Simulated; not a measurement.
## Polytypes of ZnS

Each stacking of close-packed layers was relaxed in full (another structure type may lie lower); h and c name layers with hexagonal and cubic neighbours, and n counts the layers along c. The k-point meshes leave errors of the order of half a meV per atom in these differences.

Methods: PBE (plane waves to 420 eV, PAW); HSE06 (plane waves to 420 eV, PAW). Geometries and values that name no level are of the first. No spin–orbit coupling; PBE gaps are too small against experiment. HSE06 ran on meshes of its own (6×6×2); its edges and gaps are taken over the mesh and over extra points off it, mostly where PBE has its edges.

```tsv
polytype (h, c layers)	hexagonality (%)	space group	a (Å)	c/(n a)	E − E(3C), PBE (meV/atom)	PBE gap (eV)	HSE06 gap (eV)
24R (hcccchcc)	25	R3m	3.848	0.8174	+0.7	–	–
7H (hcccchc)	29	P3m1	3.848	0.8175	+0.8	–	–
9H (hccchhchc)	44	P3m1	3.847	0.8180	+1.2	–	–
4H (hchc)	50	P6_3mc	3.847	0.8182	+1.4	2.05	3.26
12R (hcch)	50	R3m	3.847	0.8182	+1.4	–	–
10H (hcchhhcchh)	60	P6_3mc	3.847	0.8186	+1.7	–	–
24R (hcchhhhh)	75	R3m	3.846	0.8191	[?]	–	–
```

Problem. Some entries are withheld; supply them.

Solution. 
- 24R (hcchhhhh), E − E(3C), PBE (meV/atom): +2.1
